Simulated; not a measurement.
Base system: ZnS in the zinc blende structure (space group F-43m, No. 216).

```xyz
2
Lattice="0.0000 2.6783 2.6783 2.6783 0.0000 2.6783 2.6783 2.6783 0.0000" Properties=species:S:1:pos:R:3 pbc="T T T"
S      4.0175     4.0175     4.0175
Zn     0.0000     0.0000     0.0000
```

Cartesian axes are those of the cell as printed.

Computed with DFT with PBEsol, PAW potentials and a 420 eV plane-wave cutoff, no spin-orbit coupling.

Base values:

- Band gap = 2.09 eV
- Pressure = -0.01 GPa

Perturbation: tensor shear ε_xz = +0.48 % (engineering shear γ = 0.0096); the atoms relax in the strained cell.

**Question.** What happens to the band gap, pressure and energy relative to the base?

**Answer.** The band gap shrinks by 0.03 eV to 2.06 eV; the pressure (mean of the normal stresses, compression positive) is still -0.01 GPa; the energy stays essentially unchanged.

No phonon test of stability was made.
